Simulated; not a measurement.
# Cs2AgBiBr6: response to strain

Start from Cs₂AgBiBr₆ (space group Fm-3m, No. 225; a = 11.1874 Å). Axes: x, y, z lie along the cube axes.

Strains are applied to the cell and any free atomic positions relax; under biaxial strain the out-of-plane vector relaxes too.

The values are results of Kohn–Sham DFT with the PBEsol functional, run with PAW and 420 eV plane waves, no spin-orbit coupling, not measurements.

Notes on the quantities. pressure: mean of the normal stresses, compression positive.

| variant | out-of-plane strain | electron mass | band gap | pressure |
|---|---|---|---|---|
| base | – | 0.36 mₑ along k, 0.25 mₑ across (at L) | 1.10 eV | 0.00 GPa |
| biaxial strain −2.50 %, plane normal [111], relaxed out of plane | +3.11 % | 0.37 mₑ along k, 0.25 mₑ across (at L) | ___ | 0.57 GPa |
| biaxial strain −1.88 %, plane normal [111], relaxed out of plane | +2.32 % | 0.36 mₑ along k, 0.25 mₑ across (at L) | 1.05 eV | 0.42 GPa |
| biaxial strain −1.25 %, plane normal [111], relaxed out of plane | +1.53 % | 0.36 mₑ along k, 0.25 mₑ across (at L) | 1.07 eV | 0.27 GPa |
| biaxial strain −0.63 %, plane normal [111], relaxed out of plane | +0.76 % | 0.36 mₑ along k, 0.25 mₑ across (at L) | ___ | 0.13 GPa |

### Question
Fill in the withheld entries from the trend.

### Answer

- biaxial strain −2.50 %, plane normal [111], relaxed out of plane, band gap: 1.04 eV
- biaxial strain −0.63 %, plane normal [111], relaxed out of plane, band gap: 1.08 eV

With Bi present, leaving out spin-orbit coupling can change the band edges. Effective masses come from finite differences of ±0.01 Å⁻¹. Along k means along the line from Γ to the band edge. No phonon test of stability was made.
